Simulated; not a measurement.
SnO$_{2}$ (P4_2/mnm): electron mass 0.190 mₑ, hole mass 1.55 mₑ, dielectric constants ε∞ = 4.54 and ε₀ = 12.0, effective LO phonon energy 65 meV (band masses from PBEsol with spin-orbit coupling, rigid bands run with cell and atoms relaxed with PBEsol; dielectric constants and zone-centre modes from LDA on its own relaxed cell).

Problem. Estimate a shallow donor's binding energy, its radius and the Mott density in the hydrogenic model.

Solution. E_d = 13.606 eV × m/ε₀² = 18.0 meV and a = 0.0529 nm × ε₀/m = 3.34 nm; n^(1/3) a = 0.26 gives 4.7e17 cm⁻³. The orbit spans many cells, so the model is sensible.

Problem. Bracket the exciton binding energy.

Solution. The reduced mass is 0.169 mₑ, which gives 16.0 meV with ε₀ and 112 meV with ε∞. The phonon energy lies between the two, so neither limit holds, and the model's value lies between them.

Isotropic masses (harmonic means over directions) and a parabolic band; the masses carry the functional's gap error.
